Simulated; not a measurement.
## How far PBE and PBEsol part for BeSe, pressure −1 GPa

Consider BeSe in the zinc blende structure (space group F-43m, No. 216; a = 5.1778 Å).

(Cell as relaxed with PBE.)

Levels (PAW): PBE (420 eV, no spin-orbit coupling); PBEsol (420 eV, scalar-relativistic without spin-orbit coupling).

Each level relaxes its own structure.

```json
[
 {"base": "volume per atom", "PBE": "17.35 Å³", "PBEsol": "16.86 Å³"},
 {"base": "lattice parameter a", "PBE": "5.178 Å", "PBEsol": "5.129 Å"},
 {"base": "band gap", "PBE": "2.67 eV", "PBEsol": "2.47 eV"}
]
```

It is then changed as follows: hydrostatic tension (pressure −1 GPa).

```json
[
 {"quantity": "smallest direct gap", "PBE": "4.12 eV", "PBEsol": "___"},
 {"quantity": "electron mass", "PBE": "0.90 mₑ along k, 0.27 mₑ across (at X)", "PBEsol": "___"},
 {"quantity": "hole mass (degenerate bands, along [100])", "PBE": "0.23, 0.49, 0.49 mₑ (at Γ)", "PBEsol": "___"}
]
```

Q: What does PBEsol give?

A: 
- smallest direct gap, PBEsol: 4.19 eV
- electron mass, PBEsol: 0.82 mₑ along k, 0.26 mₑ across (at X)
- hole mass (degenerate bands, along [100]), PBEsol: 0.23, 0.47, 0.47 mₑ (at Γ)

PBE's smallest direct gap lies 0.07 eV below PBEsol's. Neither level is exact; PBEsol is the comparison here, not a measurement.

Load acts through the strain it causes; cell and atoms are relaxed under it. Masses are band curvatures over ±0.01 Å⁻¹ around the edge. Along k means along the line from Γ to the band edge. No phonon test of stability was made.
